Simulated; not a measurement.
## NbAs: element substitutions

The parent structure is NbAs (space group I4_1md, No. 109; a = 3.4391 Å, c = 11.5922 Å).

Each row replaces one element on all its sites; cell and atoms are relaxed.

Levels (PAW, earlier PAW set): PBEsol (420 eV, without spin-orbit coupling); r2SCAN (500 eV, scalar-relativistic without spin-orbit coupling); PBEsol+SOC (420 eV, noncollinear with spin-orbit coupling).

Pressures by level, all at the geometries relaxed with PBEsol:

| case | PBEsol | r2SCAN | PBEsol+SOC |
|---|---|---|---|
| base | 0.0 GPa | 4.4 GPa | 0.0 GPa |
| As → P | 0.0 GPa | 5.2 GPa | 0.0 GPa |
| As → In | 0.0 GPa | 3.6 GPa | -0.1 GPa |

Single points use the geometry relaxed with PBEsol. Their cutoffs differ, which shifts pressures a little. Differences between runs with and without spin-orbit coupling are approximate. Stability against distortions was not tested. As relaxed here, NbIn is a hypothetical phase, not in the database extracts checked. The runs without spin-orbit coupling are not spin-polarised. NbIn (to I4_1/amd) changed shape or symmetry markedly on relaxing and may have left the parent's structure type.
